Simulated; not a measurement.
Consider CdSe in the zinc blende structure (space group F-43m, No. 216; a = 6.133 Å). Axes: x, y, z lie along the cube axes.

Calculations: r2SCAN (PAW, without spin-orbit coupling).

Base values:

```
Item                                 Value
---------------------  -------------------
Valence-band top at Γ  0.00, 0.00, 0.00 eV
Electron mass              0.093 mₑ (at Γ)
```

Now apply this change: uniaxial strain ε_zz = +2.50 %, all other strain components held at zero; the atoms relax in the strained cell.

Question: What does the calculation give for the valence-band top at Γ after the change?

Answer: The valence-band top at Γ (three highest levels, from the VBM) goes from 0.00, 0.00, 0.00 eV to 0.00, 0.00, -0.08 eV.

Question: Predict the new electron mass, averaged over directions.

Answer: The electron mass goes from 0.093 mₑ (at Γ) to 0.090 mₑ (at Γ). The new value is an average: the mass is now 0.089 mₑ along x and y and 0.092 mₑ along z.

The levels and masses belong to the bands next to the band gap. Effective masses come from finite differences of ±0.01 Å⁻¹. Whether these cells are dynamically stable was not tested.
